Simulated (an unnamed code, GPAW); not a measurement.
An unnamed-code input for a self-consistent single point of GaAgSnSe4 (I-4, 7 atoms in the cell) (DFT, PBEsol, plane waves, PAW files made with PBE):

Unnamed-code input:
```yaml
# GaAgSnSe4
crystal:
  lattice:
    - [-2.958787, 2.958787, 5.374805]
    - [2.958787, -2.958787, 5.374805]
    - [2.958787, 2.958787, -5.374805]
  atoms:
    - { symbol: Ga, position: [0.500000, 0.500000, 0.000000] }
    - { symbol: Ag, position: [0.250000, 0.750000, 0.500000] }
    - { symbol: Sn, position: [0.750000, 0.250000, 0.500000] }
    - { symbol: Se, position: [0.647100, 0.634600, 0.500380] }
    - { symbol: Se, position: [0.365400, 0.865780, 0.012500] }
    - { symbol: Se, position: [0.134220, 0.146720, 0.499620] }
    - { symbol: Se, position: [0.853280, 0.352900, 0.987500] }
kpoints:
  mp_grid: { grid: [3, 3, 3] }
hamiltonian:
  xc: pbesol
  pseudopotentials: { paw: { folder: ./paw }, kind: paw }
scf:
  occupations: { method: fermi_dirac, width: 0.01 }
output:
  forces: true
  eigenvalues: true
  stress: true
```

### Question
Write the same calculation as an input for GPAW.

### Answer
One input that does it (others would too):

```python
from ase import Atoms
from ase.units import GPa
from gpaw import GPAW, PW, FermiDirac

atoms = Atoms(['Ga', 'Ag', 'Sn', 'Se', 'Se', 'Se', 'Se'],
              cell=[[-2.958787, 2.958787, 5.374805],
                    [2.958787, -2.958787, 5.374805],
                    [2.958787, 2.958787, -5.374805]],
              positions=[[0.000000, 0.000000, 5.374805],
                         [2.958787, 0.000000, 2.687403],
                         [0.000000, 2.958787, 2.687403],
                         [1.443533, 1.517503, 4.199443],
                         [1.517503, -1.443533, 6.550167],
                         [1.515254, 1.441284, -1.175362],
                         [1.441284, 4.402320, 1.175362]],
              pbc=True)

calc = GPAW(mode=PW(550),
            xc='PBEsol',
            kpts=(3, 3, 3),
            occupations=FermiDirac(0.01),
            nbands=-8,
            convergence={'density': 1e-05, 'energy': 1e-05, 'bands': -6},
            symmetry={'symmorphic': False, 'tolerance': 0.0005},
            maxiter=150)

atoms.calc = calc

energy = atoms.get_potential_energy()
print('Energy (eV):', round(energy, 6))
forces = atoms.get_forces()
print('Forces (eV/Ang):')
print(forces.round(5))
stress = atoms.get_stress()
print('Stress (GPa, Voigt):', (stress / GPa).round(4))
```

Basis settings and potentials, where a program has them, do not carry over. This input uses DFT PBEsol, plane waves, GPAW PAW datasets PBEsol (made by gpaw-setup).

The starting cell comes from a database of computed structures (which also holds hypothetical and non-ambient phases and stackings), without a prior relaxation at this level. For this run, on top of that: lattice scaled by 0.98.
